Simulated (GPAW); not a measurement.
Convergence study of the plane-wave cutoff for MgB₂ (P6mm, 3 atoms in the cell)

```yaml
crystal:
  lattice:
    - [1.55272, -2.68940, 0.00000]
    - [1.55272, 2.68940, 0.00000]
    - [0.00000, 0.00000, 3.53760]
  atoms:
    - { symbol: Mg, position: [0.00000, 0.00000, 0.01413] }
    - { symbol: B, position: [0.33333, 0.66667, 0.50000] }
    - { symbol: B, position: [0.66667, 0.33333, 0.50000] }
```

Computed with PBEsol, GPAW PAW datasets PBEsol (made by gpaw-setup) (plane waves; GPAW 25.7.0).

Base settings: mode = pw; ecut = 950 eV; xc = PBEsol; kpts = 4 4 3; mesh shift (steps) = 0 0 0; occupations.name = fermi-dirac; occupations.width = 0.1 eV; nbands = -7; symmetry.symmorphic = false; symmetry.tolerance = 0.0005.

The second cell is the first with its lattice scaled by 0.98.

The mesh stays at the base's, so the ladder's end is converged at best in this setting alone.

Only quantities that move along the ladder and can be compared are tabulated.

The count of work is k-points × plane waves × bands × iterations; it is no time. 

The starting cell has typed, rounded lattice constants, without a prior relaxation at this level. Its lattice was rescaled by up to half a per cent. One atom was moved a little off its site on purpose. Without a gap this mesh is coarse (it stands for a supercell whose shortest vector is 11 Å).

Steps (ecut): 330 eV; 380 eV; 430 eV; 475 eV; 520 eV; 570 eV; 665 eV; 760 eV; 855 eV; 950 eV; 1045 eV; 1140 eV; 1280 eV; 1425 eV; 1660 eV; 1900 eV; 2280 eV.

Question: What is the coarsest ecut that holds the pressure within 0.05 GPa of the last step, with all finer ones?

Answer: 1140 eV, at 0.36 of the last step's count of work; the step before is off by 0.07 GPa.

Question: What is the coarsest ecut that holds the energy of the compressed cell less the first within 1 meV/atom of the last step, with all finer ones?

Answer: 380 eV, at 0.069 of the last step's count of work; the step before is off by 4.9 meV/atom.

Question: What is the coarsest ecut that holds the free energy within 0.5 meV/atom of the last step, with all finer ones?

Answer: 1140 eV, at 0.36 of the last step's count of work; the step before is off by 0.78 meV/atom.

| ecut | free energy less the last step's (meV/atom) | energy of the compressed cell less the first (meV/atom) | pressure (GPa) | count of work / last |
|---|---|---|---|---|
| 330 eV | 126.15 | 1.15 | -12.01 | 0.055 |
| 380 eV | 57.14 | -3.74 | -8.94 | 0.069 |
| 430 eV | 26.88 | -3.53 | -6.95 | 0.083 |
| 475 eV | 16.89 | -3.57 | -6.09 | 0.097 |
| 520 eV | 12.71 | -3.52 | -5.71 | 0.11 |
| 570 eV | 10.58 | -3.53 | -5.58 | 0.13 |
| 665 eV | 7.89 | -3.58 | -5.60 | 0.16 |
| 760 eV | 5.13 | -3.57 | -5.63 | 0.19 |
| 855 eV | 2.96 | -3.65 | -5.59 | 0.23 |
| 950 eV | 1.58 | -3.72 | -5.54 | 0.27 |
| 1045 eV | 0.78 | -3.70 | -5.50 | 0.31 |
| 1140 eV | 0.35 | -3.70 | -5.47 | 0.36 |
| 1280 eV | 0.09 | -3.71 | -5.45 | 0.42 |
| 1425 eV | 0.02 | -3.71 | -5.44 | 0.50 |
| 1660 eV | 0.00 | -3.71 | -5.43 | 0.62 |
| 1900 eV | 0.00 | -3.71 | -5.43 | 0.76 |
| 2280 eV | 0.00 | -3.71 | -5.43 | 1.0 |

The energy difference between the two cells stays within 1 meV/atom of the last step's from 380 eV on, the total only from 1045 eV on: much of the error is common to both cells and cancels.

At the lowest cutoff the pressure lies 6.6 GPa under the last step's, the usual sign of Pulay stress in an incomplete plane-wave basis.
